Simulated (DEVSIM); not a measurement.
System: Ru/Ta2O5/SiO2/p-Si capacitor, at 250 K.

Layer 1 from the left is Ta2O5, thickness (nm) 27.0. Layer 2 from the left is SiO2, thickness (nm) 1.10. Layer 3 from the left is Si, thickness (nm) 2600, Na (cm⁻³) 2.4e15.

Metal gate on the left, work function 4.7 eV. Fixed charge at the semiconductor interface 4.3e10 cm⁻² (in units of +e); no interface traps.

This is a model device: material constants are rounded textbook-type values typed into the input, and sizes, dopings and lifetimes were drawn at random. Values at 300 K; Nc and Nv go as T^1.5, mobilities as T to minus their exponent, the gap by Varshni's rule with the affinity fixed.

Ta2O5: gap (eV) 4.4, affinity (eV) 3.3, permittivity 24. SiO2: gap (eV) 9, affinity (eV) 0.9, permittivity 3.9. Si: gap (eV) 1.124, affinity (eV) 4.05, permittivity 11.7, Nc (cm⁻³) 2.86e19, Nv (cm⁻³) 3.1e19, Varshni α (eV/K) 0.000473, Varshni β (K) 636.

Model (solved in DEVSIM): 1D Poisson equation in equilibrium, Boltzmann statistics, complete ionisation; no quantum confinement or tunnelling. Metal contacts follow the ideal Schottky-Mott rule: no Fermi-level pinning, no interface dipoles.

Task: What does the simulation give for the threshold voltage (band bending 2φF), the flat-band voltage, the minimum of the low-frequency capacitance?

Result: threshold voltage (band bending 2φF) 0.48 V; flat-band voltage -0.30 V; minimum of the low-frequency capacitance 0.0176 μF/cm².
